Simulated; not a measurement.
# (Ge,Sn) alloys, diamond start, 54-atom cells

Cells and atoms relaxed. Order is of the mixed sites (0 random, negative unlike neighbours favoured); cells of high symmetry are ordered arrangements. Sheared cells and those that changed their type are left out. Enthalpies are against end members in the diamond type.

Calculation: PBE (plane waves to 420 eV, PAW). Scalar-relativistic, without spin–orbit coupling.

```json
[
 {"site fractions": "Ge 0.148, Sn 0.852", "space group": "P1", "order in the first shell": "-0.03", "volume (Å³/atom)": "34.78", "mixing enthalpy (meV a site of the first mixed sublattice)": "24", "PBE gap (eV)": "0.00"},
 {"site fractions": "Ge 0.204, Sn 0.796", "space group": "P1", "order in the first shell": "-0.03", "volume (Å³/atom)": "34.01", "mixing enthalpy (meV a site of the first mixed sublattice)": "31", "PBE gap (eV)": "0.00"},
 {"site fractions": "Ge 0.426, Sn 0.574", "space group": "P1", "order in the first shell": "+0.02", "volume (Å³/atom)": "31.05", "mixing enthalpy (meV a site of the first mixed sublattice)": "52", "PBE gap (eV)": "0.00"}
]
```
